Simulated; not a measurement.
Start from GaP in the zinc blende structure (space group F-43m, No. 216; a = 5.506 Å).

Now apply this change: a negative pressure, −1 GPa.

Levels (PAW): PBE (420 eV, no SOC); r2SCAN (500 eV, no spin-orbit coupling).

The geometry is relaxed with PBE.

- PBE smallest direct gap: 1.47 eV
- PBE lowest conduction level above the VBM at special points: Γ 1.47 eV; L 1.54 eV; X 1.74 eV; K 2.23 eV
- PBE gap character: direct at Γ

With r2SCAN at the same geometry, the smallest direct gap increases by 0.51 eV to 1.98 eV; the lowest conduction level above the VBM at special points becomes Γ 1.98 eV; L 1.90 eV; X 1.99 eV; K 2.50 eV (PBE: Γ 1.47 eV; L 1.54 eV; X 1.74 eV; K 2.23 eV); the gap character goes from direct at Γ to indirect, Γ → L.

Single points use the geometry relaxed with PBE. Their cutoffs differ, which shifts pressures a little. Load acts through the strain it causes; cell and atoms are relaxed under it. Whether these cells are dynamically stable was not tested. The real GaP has an indirect gap at ambient pressure, with the conduction band minimum near X; both levels order the close-lying valleys differently here, PBE with Γ lowest and r2SCAN with L lowest.
